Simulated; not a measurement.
For Re (P6_3/mmc), PBEsol, DFPT electron-phonon coupling, linearised Boltzmann equation gives a transport coupling λ_tr = 0.610 and a Drude plasma energy ħω_p = 7.06 eV along x (a = (2.75, 0.00, 0.00) Å; b = (-1.37, 2.38, 0.00) Å; c = (0.00, 0.00, 4.45) Å).

### Question
Estimate the resistivity at 300 K from the high-temperature formula ρ = 2π λ_tr k_B T / (ħ ε₀ ω_p²), and say how the full Boltzmann solution compares.

### Answer
The scattering rate is 1/τ = 2π λ_tr k_B T/ħ = 1.51e14 s⁻¹ and ω_p = 1.07e16 s⁻¹, so ρ ≈ 14.8 μΩ·cm. The Boltzmann solution gives 14.2 μΩ·cm, 0.96 times the estimate.

A metal at this level (no band gap). Only scattering by harmonic phonons is included (no impurities, grain boundaries, electron-electron scattering or thermal expansion). Spin-orbit coupling is left out, which matters with elements this heavy. The self-energy correction of the phonons between q points moved λ by 2 %. The squared frequency of the phonon mode least converged on the k mesh is uncertain by 16 %. Halving the electron mesh (24x24x16) moves the resistivity by up to 9 % at 300 K, the coupling by up to 5 %. Smearing 0.20 eV; phonons on a 6x6x3 q mesh, which this run doesn't test.
